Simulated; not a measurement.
# A computed series for Ba2ZnN2: pressure series

Base system: Ba2ZnN2 (space group I4/mmm, No. 139; a = 4.124 Å, c = 12.794 Å).

Cell and atoms are relaxed at each pressure.

All numbers come from PBEsol, no SOC.

Notes on the quantities. enthalpy: H = E + PV relative to the base's energy.

| variant | enthalpy | lattice parameter a | c/a ratio |
|---|---|---|---|
| base | – | 4.124 Å | 3.102 |
| pressure −2 GPa | -0.28 eV/atom | (withheld) | (withheld) |
| pressure −1 GPa | -0.14 eV/atom | 4.155 Å | 3.089 |
| pressure 0.9 GPa | +0.12 eV/atom | 4.100 Å | 3.111 |
| pressure 2.1 GPa | +0.28 eV/atom | 4.070 Å | 3.122 |
| pressure 9 GPa | +1.15 eV/atom | 3.945 Å | 3.147 |
| pressure 15 GPa | +1.85 eV/atom | 3.871 Å | 3.134 |
| pressure 22.5 GPa | +2.67 eV/atom | 3.794 Å | 3.120 |
| pressure 30 GPa | +3.45 eV/atom | 3.727 Å | 3.118 |

### Question
What belongs in the blanks?

### Answer

- pressure −2 GPa, lattice parameter a: 4.190 Å
- pressure −2 GPa, c/a ratio: 3.073

The mesh was chosen for an insulator and is coarse for the gapless case. Load acts through the strain it causes; cell and atoms are relaxed under it. No phonon test of stability was made. Competing high-pressure phases were not computed. All final runs are without spin polarisation.
